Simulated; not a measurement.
Surface: beta-cristobalite SiO2(111) with single silanols, 2x2 cell, lowest Si atoms H-capped and held; cell 10.3 x 10.3 Å at 60°; in-plane lattice constant set by hand; about 7 Å thick over the host's atoms, 24 atoms held. Level of theory: PBE-D3(BJ) (plane waves to 420 eV, PAW). k mesh 1 x 1 x 1. The slab states were run without spin polarisation. A thicker slab, a larger cell or a denser mesh can move such energies by a tenth of an eV or more. No zero-point or entropy terms are included. Each state was relaxed from one prepared geometry.

End state of this step: H2O attacks the fragment of B2H6 (once exchanged) and H2 forms. Atoms near the product:

```csv
atom,x (Å),y (Å),z (Å)
O(50),7.607,4.426,9.282
O(52),2.591,4.334,9.227
O(54),4.716,-0.246,9.197
H(55),5.384,-0.702,9.728
B(a0),7.313,5.444,10.175
B(a1),8.608,6.061,11.232
H(a2),8.234,6.522,10.105
H(a3),7.825,5.078,11.448
H(a5),5.632,2.784,11.078
H(a6),9.705,5.613,11.067
H(a7),8.352,6.894,12.049
O(b0),6.046,6.015,10.274
H(b1),5.339,3.263,11.576
H(b2),5.384,5.472,9.811
```

What energy does it take to move H2 into the gas, one a cell, with the surface relaxed behind it, and what are its closest contacts before it leaves?

0.07 eV. Its closest contacts to the rest of the cell: H(b1)...H(b2) 2.83 Å, H(a5)...H(b2) 2.98 Å, H(b1)...H(a3) 3.08 Å.

The cristobalite slab is an idealised model of a hydroxylated silica surface, not a relaxed bulk phase.
